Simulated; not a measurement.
SiH4 on the (111) surface of germanium (H on every top atom; a constructed slab, bottom: 1 H on 1 bottom sites), one in a cell of 57 Å², energies for each. Energies are against SiH4(g), without zero-point or thermal terms; each row is named by its start, whose symmetry the relaxation kept.

All values below come from PBE with D3(BJ) dispersion (plane waves to 420 eV, PAW).

Problem. Which start relaxes to the strongest binding?
(A) top H
(B) bridge H-H (span 4.1 Å)
(C) hollow H-H-H over Ge at depth 5.6 Å
(D) hollow H-H-H over Ge at depth 2.3 Å

Solution. B, bridge H-H (span 4.1 Å). Adsorption energies: bridge H-H (span 4.1 Å) -0.20 eV; hollow H-H-H over Ge at depth 5.6 Å -0.17 eV; hollow H-H-H over Ge at depth 2.3 Å -0.17 eV; top H -0.15 eV. The top and hollow starts were held to threefold symmetry, while the bridge start had none and its molecule could turn and shift freely. The small lead may therefore come from this freedom and not from the bridge site itself.
